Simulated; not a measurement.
**MoS₂ (P6₃/mmc, No. 194, 6 atoms in the cell, 2Ha stacking with Mo directly above Mo, unlike molybdenite's 2Hc; start mp-1018809): properties by level of theory**

| level (code) | equilibrium lattice constant a (Å) | c axis length (Å) |
|---|---|---|
| LDA | 3.128 | 12.200 |
| PBE | [?] | 15.001 |
| PBE-D3(BJ) | [?] | [?] |

Fill in the missing entries.


- PBE, equilibrium lattice constant a (Å): 3.185
- PBE-D3(BJ), equilibrium lattice constant a (Å): 3.156
- PBE-D3(BJ), c axis length (Å): 12.125

Caveats: the relaxation could not lower the start's symmetry, so the cell can be a saddle point above a distorted one (LDA, PBE, PBE-D3(BJ)). The program's density-functional and Hartree–Fock values are scalar-relativistic unless marked +SOC, with PAW data made under PBE.

The crystal itself was run without spin with LDA, PBE, PBE-D3(BJ); a magnetic state was not tried in these runs.

PBE without a dispersion term hardly binds the layers, so its c axis length is only rough.

The computed numbers hold no vibrational or temperature effects.

A start named mp-… is a Materials Project structure, which need not be a measured phase.
